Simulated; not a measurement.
Consider a (001) superlattice of 6 layers of MgS and 6 of KF (both in the rock salt type), in-plane lattice that of MgS; the cell holds Mg6S6K6F6. Offsets are the edge of KF less that of MgS.

Levels used, each named beside its values: PBE (plane waves to 420 eV, PAW); HSE06 (plane waves to 420 eV, PAW). Geometries and values that name no level are of the first. No spin–orbit coupling; PBE gaps are too small against experiment. Its k-point mesh 7×7×1, Fermi–Dirac width 0.01 eV. HSE06 ran on meshes of its own (5×5×4); its edges and gaps are taken over the mesh and over extra points off it, mostly where PBE has its edges.

Predict its period, gap and band alignment.


- period = 32.61 Å
- in-plane lattice vector = 3.698 Å
- strain of bulk KF held on this lattice, in plane and along the normal = -3.51 %, then +1.87 %
- PBE gap of the superlattice over the mesh and listed points off it = 2.84 eV
- valence offset, KF less MgS (PBE) = -3.56 eV
- conduction offset, KF less MgS (PBE) = -0.12 eV
- valence offset, KF less MgS (HSE06 edges on the PBE line-up) = -4.49 eV
- conduction offset, KF less MgS (HSE06 edges on the PBE line-up) = -0.06 eV
